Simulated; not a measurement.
Data:

```xyz
2
Lattice="0.0000 2.8560 2.7989 2.8560 0.0000 2.7989 2.8560 2.8560 0.0000" Properties=species:S:1:pos:R:3 pbc="T T T"
Ca     0.0000     0.0000     0.0000
S      2.8560     2.8560     2.7989
```

No spin polarisation.

Method: plane-wave PAW DFT at the PBE level (unnamed code 420 eV), scalar-relativistic without spin-orbit coupling. k-mesh 10×10×10 (Γ-centred); smearing 0.05 eV (Fermi–Dirac).

### Question
What is the computed valence-band top at Γ (three highest levels, from the VBM)?

### Answer
0.00, -0.02, -0.02 eV.

### Question
What is the computed pressure (mean of the normal stresses, compression positive)?

### Answer
1.25 GPa.

The levels and masses belong to the bands next to the band gap. The cells carry an imposed strain or load. Whether these cells are dynamically stable was not tested. The cell was made from CaS in the rock salt structure (space group Fm-3m, No. 225) by this change: uniaxial strain ε_zz = −2.00 %.
